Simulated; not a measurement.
**H2O on alpha-Al2O3(0001), fully hydroxylated**

Surface: alpha-Al2O3(0001), fully hydroxylated, (sqrt3 x sqrt3)R30 cell, 3 oxygen layers, lowest OH layer fixed; cell 8.3 x 8.3 Å at 120°; about 4 Å thick over the host's atoms, 18 atoms held. Method: PBE-D3(BJ) (plane waves to 420 eV, PAW). Sampling: 1x1x1 k points. The slab states were run without spin polarisation. Results hold for this slab, coverage and mesh. Electronic energies at 0 K: ends relaxed, saddle points by climbing-image NEB or a search from the band's top, no zero-point energy. A partial Hessian shows a single imaginary mode at each top, within the atoms moved. The ends were relaxed from one prepared geometry each.

1. H2O attacks the fragment of BH3 (once exchanged) and H2 forms, starting from the surface left by an earlier step (BH3 exchanges a ligand with a surface O-H group and H2 forms), after H2 has left: the path is no single step: it dips on the way, to +0.05 eV and -0.86 eV against the start (images of the band, not relaxed states; only the highest image climbs, so other tops are lower bounds), and its highest point lies 0.93 eV over the start, 0.93 eV over the lowest state before it and 1.79 eV over the lowest state after it; reaction energy between the relaxed ends -0.82 eV (the top comes from a saddle search, the energies along the path from an unfinished band). The reagent first adsorbs with -0.52 eV. Moving H2 into the gas changes the energy by +0.05 eV.
2. H2O attacks the fragment of BH3 (twice exchanged) and H2 forms, starting from the surface left by an earlier step (the surface fragment of BH3 exchanges a second ligand with a neighbouring O-H group), after H2 has left: the path is no single step: it dips on the way, to -0.58 eV against the start (images of the band, not relaxed states; only the highest image climbs, so other tops are lower bounds), and its highest point lies 1.50 eV over the start, 1.50 eV over the lowest state before it and 2.08 eV over the lowest state after it; reaction energy between the relaxed ends -0.50 eV (the top comes from a saddle search, the energies along the path from an unfinished band). The reagent first adsorbs with -0.51 eV. Moving H2 into the gas changes the energy by +0.12 eV.

Sign convention: final minus initial. Adsorption energies are against the free molecule and the surface state that the step starts from.

Here BH3 is the monomer.
